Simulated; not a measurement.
A relaxation of the atoms of the (111) slab of KI (cut from a parent of space group no. 225; 16 atoms in the cell) with the program.

Computed with PBE, PAW files (plane waves).

```xyz
16
Lattice="9.9193 0.0000 0.0000 4.9597 8.5904 0.0000 0.0000 0.0000 18.1357" Properties=species:S:1:pos:R:3 pbc="T T T"
K     11.1592     6.4428     8.0452
K      3.7197     2.1476     8.0452
K      8.6794     2.1476     8.0452
K      6.1996     6.4428     8.0452
K      6.1996     3.5793    12.1357
K     13.6391     7.8745    12.1357
K      8.6794     7.8745    12.1357
K     11.1592     3.5793    12.1357
I     13.6391     7.8745     6.0000
I      6.1996     3.5793     6.0000
I     11.1592     3.5793     6.0000
I      8.6794     7.8745     6.0000
I      8.6794     5.0111    10.0905
I      1.2399     0.7159    10.0905
I      6.1996     0.7159    10.0905
I      3.7197     5.0111    10.0905
```

Reference input (self-consistent single point, DFT, PBE, plane waves, PAW files): kpoints.mp_grid.grid = 3 3 1; hamiltonian.xc = pbe; hamiltonian.pseudopotentials = {kind: paw} (the program's default PAW files); scf.occupations.method = cold; scf.occupations.width = 0.01 Ry; efield.axis = 3; efield.dipole_correction = true. This run's input differs from it in these lines:

```diff
@@ -38,2 +38,3 @@
     width: 0.01 Ry
+relax: {}
 output:
```

The program printed (abridged):

```
   [... SCF lines of the steps left out ...]
relax step   1: F+E_penalty+E_count = -72422.33170480 eV  Δ(F+E_penalty+E_count) = +0.000e0 eV  max|allowed force component| = 7.038e-1 eV/Å  Δτ_max = 0.0000 Å  (17 SCF iters, dr2 threshold 2.50e-6 eV, accepted)
relax step   2: F+E_penalty+E_count = -72422.89968499 eV  Δ(F+E_penalty+E_count) = -5.680e-1 eV  max|allowed force component| = 5.187e-1 eV/Å  Δτ_max = 0.1121 Å  (8 SCF iters, dr2 threshold 3.10e-5 eV, accepted)
   [... lines left out ...]
relax step   5: F+E_penalty+E_count = -72423.67189400 eV  Δ(F+E_penalty+E_count) = -1.129e-2 eV  max|allowed force component| = 1.760e-2 eV/Å  Δτ_max = 0.0766 Å  (11 SCF iters, accepted)
relax step   6: F+E_penalty+E_count = -72423.67313701 eV  Δ(F+E_penalty+E_count) = -1.243e-3 eV  max|allowed force component| = 1.140e-2 eV/Å  Δτ_max = 0.0471 Å  (9 SCF iters, accepted)
relax step   7: F+E_penalty+E_count = -72423.67337807 eV  Δ(F+E_penalty+E_count) = -2.411e-4 eV  max|allowed force component| = 1.246e-3 eV/Å  Δτ_max = 0.0072 Å  (7 SCF iters, accepted)
the relaxation is at rest under the 24 symmetry operations that the run kept from its start: a minimum is not shown …
Stability not checked (fill_not_monotonic)
Free energy (F): -72423.673378 eV
Internal energy: -72423.831405 eV  (E = F + TS)
E sigma→0 (E₀):  -72423.726054 eV
Entropy (-TS):   0.158027 eV (9.877 meV/atom)
Fermi energy:    -0.536264 eV
Dipole field:    D = 0.312608 V/Å  (p = 2.669734 e·Å, saw-weighted, corrected)
Work function:   Φ+ = withheld (plateau slope 6.2e-2 eV/Å)   Φ− = 7.1876 eV
   [... lines left out ...]
Levels:          The Fermi level and band energies are counted from a zero that moves with the ramp; work functions are not
   [... lines left out ...]
    - { symbol: I, position: [0.5833333333333335, 0.5833333333333333, 0.5848054239281649] }
    - { symbol: I, position: [0.08333333333333337, 0.08333333333333337, 0.5848054239281649] }
    - { symbol: I, position: [0.5833333333333333, 0.08333333333333337, 0.5848054239281649] }
    - { symbol: I, position: [0.08333333333333343, 0.5833333333333333, 0.5848054239281649] }
```

The run converged. 

Summary of the result:
```
Property                                                  Value
-----------------------------------------------  --------------
Free energy E − TS (on the zero of these files)  -72423.6734 eV
Fermi level (on the code's own zero)                   -0.54 eV
Largest force (vector length)                        0.002 eV/Å
Relaxation steps                                              7
```

The starting cell comes from a database of computed structures (which also holds hypothetical and non-ambient phases and stackings), without a prior relaxation at this level. The slab is cut from that crystal, and its faces start unrelaxed. Its lattice was rescaled in the plane by a random factor within 2.5 % of one. Spin polarisation is off, though cut faces can carry moments; the slab shows no gap. It is polar, with a layer of iodine on one face and a layer of potassium on the other, hence the large dipole. The vacuum is thin: electron density from the slab reaches into the ramp of the dipole correction, so the energy, the dipole and the work function are rough. The relaxation keeps the symmetry of its start, so its end need not be a minimum.

Cost on one core of a shared machine: roughly 6 min.

Keys are those of the program.
